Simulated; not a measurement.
Start from Al2O3 in the corundum structure (space group R-3c, No. 167; a = 4.8080 Å, c = 13.1216 Å (hexagonal axes)).

(Cell as relaxed with PBE.)

Levels (PAW, earlier PAW set): PBE (420 eV, no spin-orbit coupling); PBEsol (420 eV, without spin-orbit coupling).

Each level relaxes its own structure.

```tsv
base	PBE	PBEsol
volume per atom	8.76 Å³	8.56 Å³
lattice parameter a	4.808 Å	4.773 Å
band gap	5.86 eV	6.04 eV
```

Now apply this change: full substitution Al → In; the structure is relaxed again.

```json
[
 {"quantity": "shift of the gap caused by the change", "PBE": "-4.89 eV", "PBEsol": "[?]"},
 {"quantity": "gap character", "PBE": "indirect, Γ–S₀ (57 % along) → Γ", "PBEsol": "[?]"},
 {"quantity": "volume per atom", "PBE": "13.24 Å³", "PBEsol": "[?]"},
 {"quantity": "band gap", "PBE": "0.97 eV", "PBEsol": "[?]"}
]
```

Task: Predict the PBEsol column.

Result: 
- shift of the gap caused by the change, PBEsol: -4.93 eV
- gap character, PBEsol: indirect, Γ–S₀ (57 % along) → Γ
- volume per atom, PBEsol: 12.75 Å³
- band gap, PBEsol: 1.11 eV

PBE's shift of the gap caused by the change lies 0.034 eV above PBEsol's; PBE's volume per atom lies 0.49 Å³ above PBEsol's (3.8 %); PBE's band gap lies 0.146 eV below PBEsol's; the two agree on the gap character. Neither level is exact; PBEsol is the comparison here, not a measurement.

Whether these cells are dynamically stable was not tested.
